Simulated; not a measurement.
**TiC: response to strain**

The reference is TiC in the rock salt structure (space group Fm-3m, No. 225; a = 4.333 Å; relaxed with 0.1 eV smearing). Axes: x, y, z lie along the cube axes.

Strains are applied to the cell and any free atomic positions relax; under biaxial strain the out-of-plane vector relaxes too.

All numbers come from PBE (plane waves to 420 eV, PAW, no spin-orbit coupling), earlier PAW set.

Candidates:
(a) biaxial strain +0.21 %, plane normal [001], relaxed out of plane
(b) uniaxial strain ε_zz = −0.92 %
(c) biaxial strain −2.80 %, plane normal [110], relaxed out of plane
(d) isotropic strain −1.24 %
(e) isotropic strain +1.45 %

Notes on the quantities. energy relative to the base: free energy F.

Q: Order them by energy relative to the base, lowest first.

A: (a) biaxial strain +0.21 %, plane normal [001], relaxed out of plane (+0.2 meV/atom), (b) uniaxial strain ε_zz = −0.92 % (+1.4 meV/atom), (d) isotropic strain −1.24 % (+11 meV/atom), (e) isotropic strain +1.45 % (+14 meV/atom), (c) biaxial strain −2.80 %, plane normal [110], relaxed out of plane (+29 meV/atom)

No phonon test of stability was made. The final runs are not spin-polarised.

The program is a first-principles code.
